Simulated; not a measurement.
Antifluorite K2Te was calculated with r²SCAN+rVV10 (PAW).

Run with plane-wave cutoff 560 eV, 8×8×8 k mesh, Fermi–Dirac smearing 0.01 eV, scalar-relativistic PAW data made under PBE.

Computed at the level's own relaxed cell.

Problem. Estimate the band gap, smallest direct gap on the k points sampled and lattice parameter a that the calculation returns.

Solution. 
band gap: 2.54 eV
smallest direct gap on the k points sampled: 2.60 eV
lattice parameter a: 8.120 Å

Spin–orbit coupling is not included; with these elements it can move the gap by several tenths of an eV or more.

It cost around 30 core-seconds (rough) of CPU time.
